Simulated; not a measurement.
Worked example: self-consistent single point of BaCd2 (Imma, 6 atoms in the cell) in the unnamed code.

Method: PBEsol with spin-orbit coupling, PAW files made with PBE (plane waves; the unnamed code).

```xyz
6
Lattice="-2.6005 4.1162 4.2515 2.6005 -4.1162 4.2515 2.6005 4.1162 -4.2515" Properties=species:S:1:pos:R:3 pbc="T T T"
Ba     0.0000     2.0581     3.8376
Ba     2.6005     2.0581     0.4138
Cd     0.0000     4.6304     1.3951
Cd     2.6005    -0.5142     2.8564
Cd     2.6005     3.6020    -2.8564
Cd     0.0000     0.5142     7.1079
```

Reference input (self-consistent single point, DFT, PBEsol, plane waves, PAW files made with PBE): basis.ecutwfc = 30.9 Ry; kpoints.mp_grid.grid = 4 4 4; hamiltonian.xc = pbesol; hamiltonian.pseudopotentials = {kind: paw} (an earlier, softer set of the program's PAW files); scf.occupations.method = fermi_dirac; scf.occupations.width = 0.0073 Ry. This run's input differs from it in these lines:

Unnamed-code input:
```diff
@@ -18,3 +18,6 @@
   xc: pbesol
-  pseudopotentials: { paw: { folder: ./paw }, kind: paw }
+  pseudopotentials: { paw: { folder: ./paw }, kind: paw_fr }
+magnetization:
+  noncollinear: true
+  spin_orbit: true
 scf:
```

The program printed (abridged):

```
SCF iter   1: F=—  HF=-44488.776754 eV  |F-HF|=—  |Δ(HF+E_count)|=         —  Δρ=6.48e-2  dr2=1.62e1  dr2_m=0.00e0 (ungated)  ethr=3.10e-3  |M|=0.00e0 ∫|m|=0.00e0 μB  |m|>n=0.0e0 m-floor=0.0e0 τ_xc=0.0e0  β_m=0.30  ⟨swp⟩=10.8  Hψ=5641  notcnv=0  defer=30
all-band conjugate gradients solve this SCF's bands
preconditioner: auto → Kerker (q_TF=auto, 2.469 Å⁻¹)
spin=Noncollinear: Kerker preconditioning applied to the charge; magnetization (m_x, m_y, m_z) channels mix plain (no charge-response kernel on spin).
   [... lines left out ...]
SCF iter   8: F=—  HF=-44484.052685 eV  |F-HF|=—  |Δ(HF+E_count)|=   1.15e-4  Δρ=1.23e-5  dr2=4.68e-7  dr2_m=0.00e0 (ungated)  ethr=5.44e-9  |M|=0.00e0 ∫|m|=0.00e0 μB  |m|>n=0.0e0 m-floor=0.0e0 τ_xc=0.0e0  β_m=0.99  ⟨swp⟩=2.2  Hψ=1673  notcnv=0  defer=54
SCF iter   9: F=-44484.052685 eV  HF=-44484.052685 eV  |F-HF|=7.93e-10  |Δ(HF+E_count)|=   9.37e-8  Δρ=3.57e-6  dr2=4.26e-8  dr2_m=0.00e0 (ungated)  ethr=1.00e-10  |M|=0.00e0 ∫|m|=0.00e0 μB  |m|>n=0.0e0 m-floor=0.0e0 τ_xc=0.0e0  ⟨swp⟩=13.1  Hψ=4576  notcnv=0
SCF 1 converged in 9 iterations: F = -44484.052685 eV  dr2 = 4.26e-8
Magnetization: |M| = 0.0000 μB,  M = (+0.0000, +0.0000, +0.0000) μB
Absolute magnetization: 0.0000 μB (∫|m|)
  site 0: m = (+0.0000, +0.0000, +0.0000) μB, |m| = 0.0000 μB  (R = 1.45 Å)
  site 1: m = (+0.0000, +0.0000, +0.0000) μB, |m| = 0.0000 μB  (R = 1.45 Å)
  site 2: m = (+0.0000, +0.0000, +0.0000) μB, |m| = 0.0000 μB  (R = 1.23 Å)
  site 3: m = (+0.0000, +0.0000, +0.0000) μB, |m| = 0.0000 μB  (R = 1.23 Å)
  site 4: m = (+0.0000, +0.0000, +0.0000) μB, |m| = 0.0000 μB  (R = 1.23 Å)
  site 5: m = (+0.0000, +0.0000, +0.0000) μB, |m| = 0.0000 μB  (R = 1.23 Å)
Free energy (F): -44484.052685 eV
Internal energy: -44483.907903 eV  (E = F + TS)
E sigma→0 (E₀):  -44483.980294 eV
Entropy (-TS):   -0.144781 eV (-24.130 meV/atom)
Fermi energy:    10.844357 eV
   [... lines left out ...]
  atom   6  Cd     0.00000000     0.00127742    -0.02581628
--- Stress (GPa, compression-positive) ---
       -0.283471       0.000000       0.000000
        0.000000      -0.009680       0.000000
        0.000000       0.000000      -0.241877
  P = ⅓ Tr σ = -0.1783 GPa (-1.783 kbar)
  The stress holds the Pulay correction. Without it, at fixed plane waves, as pw.x and ABINIT print it: P = -0.2217 GPa
```

The run converged in 9 iterations. Against the reference run the pressure hardly changes (-0.10 to -0.18 GPa) and the largest force moves little (0.025 to 0.026 eV/Å).

The starting cell comes from a database of computed structures (which also holds hypothetical and non-ambient phases and stackings), without a prior relaxation at this level. Its lattice was rescaled by a random factor within 2.5 % of one. The unnamed code's pressure includes its estimate of the finite-basis (Pulay) stress.

Cost on one core of a shared machine: roughly 2 min.
